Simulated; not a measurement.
A set of related cells and their band gap.

Cell A: Sb2S3 (Pnma), 20 atoms in the cell, k-point mesh 9×3×3 on the run's own vectors.
Space group Pnma (No. 62); a = 11.5134 Å, b = 3.8422 Å, c = 11.2396 Å, α = β = γ = 90.00°

```
atom  site  symmetry       x       y       z
----  ----  --------  ------  ------  ------
Sb      4c       .m.  0.4706  0.2500  0.3265
Sb      4c       .m.  0.1468  0.2500  0.5350
S       4c       .m.  0.2961  0.2500  0.1904
S       4c       .m.  0.0496  0.7500  0.3780
S       4c       .m.  0.1234  0.2500  0.9387
```

Cell B: Sb2Se3 (Pnma), 20 atoms in the cell, k-point mesh 8×3×3 on the run's own vectors.
```yaml
crystal:
  lattice:
    - [0.00000, 3.98987, 0.00000]
    - [0.00000, 0.00000, 11.61968]
    - [12.11564, 0.00000, 0.00000]
  atoms:
    - { symbol: Sb, position: [0.25000, 0.32886, 0.03223] }
    - { symbol: Sb, position: [0.75000, 0.67114, 0.96777] }
    - { symbol: Sb, position: [0.75000, 0.82886, 0.46777] }
    - { symbol: Sb, position: [0.25000, 0.17114, 0.53223] }
    - { symbol: Sb, position: [0.75000, 0.03806, 0.14346] }
    - { symbol: Sb, position: [0.25000, 0.96194, 0.85654] }
    - { symbol: Sb, position: [0.25000, 0.53806, 0.35654] }
    - { symbol: Sb, position: [0.75000, 0.46194, 0.64346] }
    - { symbol: Se, position: [0.25000, 0.87136, 0.05210] }
    - { symbol: Se, position: [0.75000, 0.12864, 0.94790] }
    - { symbol: Se, position: [0.75000, 0.37136, 0.44790] }
    - { symbol: Se, position: [0.25000, 0.62864, 0.55210] }
    - { symbol: Se, position: [0.75000, 0.44591, 0.12794] }
    - { symbol: Se, position: [0.25000, 0.55409, 0.87206] }
    - { symbol: Se, position: [0.25000, 0.94591, 0.37206] }
    - { symbol: Se, position: [0.75000, 0.05409, 0.62794] }
    - { symbol: Se, position: [0.25000, 0.19301, 0.20932] }
    - { symbol: Se, position: [0.75000, 0.80699, 0.79068] }
    - { symbol: Se, position: [0.75000, 0.69301, 0.29068] }
    - { symbol: Se, position: [0.25000, 0.30699, 0.70932] }
```

Cell C: Bi2Se3 (Pnma), 20 atoms in the cell, k-point mesh 8×3×3 on the run's own vectors.
```cif
data_Bi8Se12
_chemical_formula_sum 'Bi8 Se12'
_space_group_name_H-M_alt 'P 1'
_space_group_IT_number 1
_cell_length_a 4.12201
_cell_length_b 11.56809
_cell_length_c 12.06393
_cell_angle_alpha 90.000
_cell_angle_beta 90.000
_cell_angle_gamma 90.000
loop_
_space_group_symop_operation_xyz
  'x, y, z'
loop_
_atom_site_label
_atom_site_type_symbol
_atom_site_fract_x
_atom_site_fract_y
_atom_site_fract_z
_atom_site_occupancy
Bi1 Bi 0.25000 0.32909 0.01742 1
Bi2 Bi 0.75000 0.82909 0.48258 1
Bi3 Bi 0.25000 0.17091 0.51742 1
Bi4 Bi 0.75000 0.67091 0.98258 1
Bi5 Bi 0.25000 0.53830 0.34665 1
Bi6 Bi 0.75000 0.03830 0.15335 1
Bi7 Bi 0.25000 0.96170 0.84665 1
Bi8 Bi 0.75000 0.46170 0.65335 1
Se1 Se 0.25000 0.86688 0.05271 1
Se2 Se 0.75000 0.36688 0.44729 1
Se3 Se 0.25000 0.63312 0.55271 1
Se4 Se 0.75000 0.13312 0.94729 1
Se5 Se 0.25000 0.55246 0.87445 1
Se6 Se 0.75000 0.05246 0.62555 1
Se7 Se 0.25000 0.94754 0.37445 1
Se8 Se 0.75000 0.44754 0.12555 1
Se9 Se 0.25000 0.19630 0.21484 1
Se10 Se 0.75000 0.69630 0.28516 1
Se11 Se 0.25000 0.30370 0.71484 1
Se12 Se 0.75000 0.80370 0.78516 1
```

Computed with an electronic-structure code (plane waves, PAW), the program's default PAW set, cutoff 500 eV. The structures are at rest with r2SCAN+D4; other levels are single points on them. Neutral cells; Fermi-Dirac smearing of at most 0.05 eV in the solids, energies taken to zero width. The lattices are those relaxed with r2SCAN+D4, so at other levels the solids can be strained. Larger cells are relaxed on a coarser mesh till forces fall under 0.03 eV/Å, which some starts already meet. No structure search was made; lower ones may exist. Spin-orbit coupling is left out. A dispersion term ran beside these levels; it doesn't touch the electrons. Gaps are highest filled to lowest empty Kohn-Sham level on the run's k-point mesh, states of defects and surfaces included; edges off the mesh make the true gap smaller, and under 0.08 eV counts as none; a gap is called direct where the least direct separation is within 0.02 eV of it.

Task: What does r2SCAN give for the band gap of each cell (eV)?

Result: 
```csv
system,r2SCAN
A,1.52
B,1.17
C,1.35
```

With r2SCAN the value is lowest for B and highest for A.

The program is a code for electronic structure.
